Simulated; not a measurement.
Consider InP in the zinc blende structure (space group F-43m, No. 216; a = 5.960 Å). Axes: x, y, z lie along the cube axes.

One thing is altered: uniaxial strain ε_zz = +2.00 %, all other strain components held at zero; the atoms relax in the strained cell.

Calculations: PBE, scalar-relativistic without spin-orbit coupling.

Q: Give the band edges at the high-symmetry points of the new zone, measured from its valence-band maximum.

A: 
```
point  valence edge (eV)  conduction edge (eV)
-----  -----------------  --------------------
Γ                   0.00                  0.30
X                  -2.15                  1.82
P                  -2.64                  3.97
N                  -0.84                  1.30
M                  -2.05                  1.92
S                  -1.68                  2.47
S₀                 -1.68                  2.47
R                  -2.64                  4.08
G                  -2.64                  4.08
```

The gap is 0.30 eV, direct at Γ.

Whether these cells are dynamically stable was not tested. k-point labels follow each cell's own Brillouin zone.
